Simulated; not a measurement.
Adsorption energy and surface dipole of O on the 1x1 (111) surface of fcc Pt, one in a 2x2 cell, started at the site 'hollow Pt-Pt-Pt over Pt at depth 4.6 Å', worked from the runs' numbers; total energies count from the potentials' own zero.

Method: PBE (plane waves to 420 eV, PAW).

Slab: 17 atoms, 6.9 Å thick at the start under the adsorbate (thin: gaps and levels are the slab's own); k 6x6x1, smearing 0.1 eV, dipole-corrected; 8 atoms held, the rest relaxed; held to the start's symmetry, so lower structures may exist; no spin, no spin-orbit, no U, no dispersion correction. At the end it is bonded to 3 Pt. In PBE it is, or lies within 0.03 eV of, the lowest of the starts that converged.

```
quantity                                                             value
----------------------------------------------------------  --------------
slab with the adsorbate                                     -200929.391 eV
clean slab, same cell and mesh                              -200363.317 eV
reference, ½ O2(g)                                             -564.968 eV
area of the cell                                                  27.30 Å²
change of the step from the bottom to the top vacuum level        0.104 eV
```

Problem. What is the adsorption energy against this reference?

Solution. E(slab + adsorbate) − E(slab) − E(reference) = -1.11 eV, so in this state the adsorbate is more stable than in the reference, at a coverage of 3.66 a nm².

Problem. What dipole does adsorption add to the slab along the outward normal (Helmholtz relation, ε₀ = 0.005526 e/(V·Å))?

Solution. p = −ε₀·A·ΔV = -0.016 e·Å = -0.08 D; its negative end points to the vacuum, which raises the vacuum level.
